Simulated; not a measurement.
Starting structure for the (001) surface of tetragonal SrTiO3 in its 1x1 cell (cut with top plane 2 O + 2 Sr, bottom plane 2 O + 2 Sr), relaxed from an ideal cut (the real face may reconstruct), outermost plane spacing 1.97 Å in the ideal cut (one of several cuts of this face), with 2 Sr, 2 O a cell over the bulk's ratio.

```yaml
crystal:
  lattice:
    - [5.55530, 0.00000, 0.00000]
    - [0.00000, 5.55530, 0.00000]
    - [0.00000, 0.00000, 28.00000]
  atoms:
    - { symbol: O, position: [0.50000, 0.50000, 0.28856] }
    - { symbol: O, position: [0.00000, 0.00000, 0.28856] }
    - { symbol: Sr, position: [0.50000, 0.00000, 0.28856] }
    - { symbol: Sr, position: [0.00000, 0.50000, 0.28856] }
    - { symbol: O, position: [0.72821, 0.22821, 0.35904] }
    - { symbol: O, position: [0.77179, 0.72821, 0.35904] }
    - { symbol: O, position: [0.22821, 0.27179, 0.35904] }
    - { symbol: O, position: [0.27179, 0.77179, 0.35904] }
    - { symbol: Ti, position: [0.50000, 0.50000, 0.35904] }
    - { symbol: Ti, position: [0.00000, 0.00000, 0.35904] }
    - { symbol: O, position: [0.00000, 0.00000, 0.42952] }
    - { symbol: O, position: [0.50000, 0.50000, 0.42952] }
    - { symbol: Sr, position: [0.00000, 0.50000, 0.42952] }
    - { symbol: Sr, position: [0.50000, 0.00000, 0.42952] }
    - { symbol: O, position: [0.22821, 0.72821, 0.50000] }
    - { symbol: O, position: [0.27179, 0.22821, 0.50000] }
    - { symbol: O, position: [0.72821, 0.77179, 0.50000] }
    - { symbol: O, position: [0.77179, 0.27179, 0.50000] }
    - { symbol: Ti, position: [0.00000, 0.00000, 0.50000] }
    - { symbol: Ti, position: [0.50000, 0.50000, 0.50000] }
    - { symbol: O, position: [0.50000, 0.50000, 0.57048] }
    - { symbol: O, position: [0.00000, 0.00000, 0.57048] }
    - { symbol: Sr, position: [0.50000, 0.00000, 0.57048] }
    - { symbol: Sr, position: [0.00000, 0.50000, 0.57048] }
    - { symbol: O, position: [0.72821, 0.22821, 0.64096] }
    - { symbol: O, position: [0.77179, 0.72821, 0.64096] }
    - { symbol: O, position: [0.22821, 0.27179, 0.64096] }
    - { symbol: O, position: [0.27179, 0.77179, 0.64096] }
    - { symbol: Ti, position: [0.50000, 0.50000, 0.64096] }
    - { symbol: Ti, position: [0.00000, 0.00000, 0.64096] }
    - { symbol: O, position: [0.00000, 0.00000, 0.71144] }
    - { symbol: O, position: [0.50000, 0.50000, 0.71144] }
    - { symbol: Sr, position: [0.00000, 0.50000, 0.71144] }
    - { symbol: Sr, position: [0.50000, 0.00000, 0.71144] }
```

Computed with PBE (plane waves to 420 eV, PAW).

Set-up: 34 atoms, O20Sr8Ti6, 11.8 Å thick at the start; mesh 5x5x1; 0.025 eV smearing; dipole correction on; all atoms relaxed; held to the start's symmetry, so lower structures may exist; no spin, no spin-orbit, no U.

### Question
Which atoms move most when this structure relaxes, how far, and what energy is gained?

### Answer
the energy falls by 0.65 eV. Moves over a fifth of the largest (Å, atoms counted from 1):

```tsv
atom	Δx	Δy	Δz
Sr3	0.00	0.00	0.19
Sr4	0.00	0.00	0.19
Sr33	0.00	0.00	-0.19
Sr34	0.00	0.00	-0.19
Ti9	0.00	0.00	-0.06
Ti10	0.00	0.00	-0.06
Ti29	0.00	0.00	0.06
Ti30	0.00	0.00	0.06
Sr13	0.00	0.00	0.04
Sr14	0.00	0.00	0.04
Sr23	0.00	0.00	-0.04
Sr24	0.00	0.00	-0.04
```

Path of the relaxation:

| step | E − E_final (eV) | largest force component (eV/Å) |
|---|---|---|
| 1 | 0.648 | 1.356 |
| 2 | 0.145 | 0.907 |
| 3 | 0.054 | 0.648 |
| 4 | 0.013 | 0.238 |
| 5 | 0.002 | 0.043 |
| 6 | 0.000 | 0.004 |
